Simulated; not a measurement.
Consider the formation energy of SnO (zinc blende, F-43m) from the elements. Reaction: Sn (white tin) + 1/2 O2 (gas) → SnO (zinc blende). Negative: the products are lower in energy. The value is per atom of the solid.

SnO (zinc blende, F-43m), 2 atoms in the cell; this is a structure built by hand that this text hasn't matched to a measured one; metallic (partly filled levels) with PBE, k-point mesh 12×12×12 on the run's own vectors.
```
SnO
1.0
    0.00000     2.73809     2.73809
    2.73809     0.00000     2.73809
    2.73809     2.73809     0.00000
O Sn
1 1
Direct
  0.25000   0.25000   0.25000
  0.00000   0.00000   0.00000
```

Sn (white tin, I4₁/amd), 2 atoms in the cell, k-point mesh 22×22×22 on the run's own vectors. Conventional cell: a = b = 5.946 Å, c = 3.217 Å, α = β = γ = 90.00°.

An isolated O2 molecule (triplet) in a box of 11 × 11 × 13 Å.

Computed with an electronic-structure code (plane waves, PAW), the program's default PAW set, cutoff 420 eV, 500 eV for r2SCAN. The structures are at rest with PBE; other levels are single points on them. HSE06 runs on coarser k-point meshes, mended by the PBE difference between the two meshes. Some cells are metallic or hold partly filled levels, where a hybrid on a coarse mesh is less sure. Neutral cells; Fermi-Dirac smearing of at most 0.10 eV in the solids, energies taken to zero width. The lattices are those relaxed with PBE, so at other levels the solids can be strained, which adds to the spread. A dispersion term (D3(BJ), or D4 for r2SCAN) was computed beside these levels and is taken off wherever the name lacks it. No zero-point or thermal terms. Spin-orbit coupling is left out. The state moves with the level: SnO (zinc blende) is free of partly filled levels with HSE06 but metallic or partly filled with PBE.

Problem. Estimate the value that r2SCAN returns for this input.

Solution. -0.78 eV/atom, for Sn (white tin) + 1/2 O2 (gas) → SnO (zinc blende).

Problem. How does the value move with the functional?

Solution. 
```csv
Level,value (eV/atom),less r2SCAN
HSE06,-0.63,0.15
```

The levels span 0.15 eV/atom, from r2SCAN (-0.78) to HSE06 (-0.63).

The program is a quantum-chemistry and plane-wave code.
